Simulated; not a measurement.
MgSe under load (space group Immm): band-edge transport data

Data:

```
MgSe
1.0
    0.03300     2.74555     2.71359
    2.74555     0.03300     2.71359
    2.77855     2.77855     0.00000
Mg Se
1 1
Direct
  0.00000   0.00000   0.00000
  0.50000   0.50000   0.50000
```

Calculation: PBEsol with spin-orbit coupling, rigid bands (plane waves, PAW). Condition of this run: uniaxial stress along [110] of -2 GPa (compression positive) (the target of the relaxation). How the cell was made: cell and atoms relaxed with PBEsol, then loaded as said.

| Property | Value |
|---|---|
| band gap | 1.49 eV |
| electron conductivity mass (300 K, dilute) | 0.26 (x), 0.26 (y), 0.43 (z) mₑ |
| hole conductivity mass (300 K, dilute) | 0.49 (x), 0.49 (y), 0.94 (z) mₑ |
| effective density of states N_c (300 K) | 5.0e18 cm⁻³ |
| effective density of states N_v (300 K) | 1.6e19 cm⁻³ |
| density-of-states mass, electrons | 0.34 mₑ |
| density-of-states mass, holes | 0.75 mₑ |
| Seebeck coefficient, n-type 1e19 cm⁻³, 300 K | -210 μV/K |
| best n-type power factor at 300 K for τ = 10 fs (best axis; densities from 1e16 to 1e21 cm⁻³ tried, whether or not they can be reached) | 6.6 μW/(cm·K²) at 1e20 cm⁻³ |
| Seebeck coefficient, p-type 1e19 cm⁻³, 300 K | 287 μV/K |

The masses along x, y and z come from the diagonal of the conductivity tensor. Under this load x and y aren't its principal axes: holes are much heavier along [110] than along [1-10], which the equal x and y values don't show.

Rigid bands; masses and Seebeck coefficients take one relaxation time τ for all states and one kind of carrier; polarons and phonon drag are left out.
